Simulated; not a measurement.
Starting structure for the (110) surface of fcc Pb in its 1x1 cell, outermost plane spacing 1.78 Å in the ideal cut.

```
CELL_PARAMETERS angstrom
      3.56286     0.00000     0.00000
      0.00000     5.03865     0.00000
      0.00000     0.00000    27.00000
ATOMIC_POSITIONS crystal
  Pb 0.50000 0.50000 0.30206
  Pb 0.00000 0.00000 0.36804
  Pb 0.50000 0.50000 0.43402
  Pb 0.00000 0.00000 0.50000
  Pb 0.50000 0.50000 0.56598
  Pb 0.00000 0.00000 0.63196
  Pb 0.50000 0.50000 0.69794
```

Calculation: PBE (plane waves to 420 eV, PAW).

Model: 7-atom slab, 10.7 Å thick at the start, 11x8x1 mesh, Fermi-Dirac 0.1 eV, dipole correction, all atoms relaxed; symmetry of the start imposed; no spin, no spin-orbit, no U.

**Question.** Which atoms move most when this structure relaxes, how far, and what energy is gained?

**Answer.** the energy falls by 0.15 eV. Moves over a fifth of the largest (Å, atoms counted from 1):

| atom | Δx | Δy | Δz |
|---|---|---|---|
| Pb1 | 0.00 | 0.00 | 0.27 |
| Pb7 | 0.00 | 0.00 | -0.27 |
| Pb2 | 0.00 | 0.00 | -0.08 |
| Pb6 | 0.00 | 0.00 | 0.08 |

Path of the relaxation:

```csv
step,E − E_final (eV),largest force component (eV/Å)
1,0.149,0.425
2,0.035,0.220
3,0.008,0.142
4,0.000,0.026
5,0.000,0.004
```
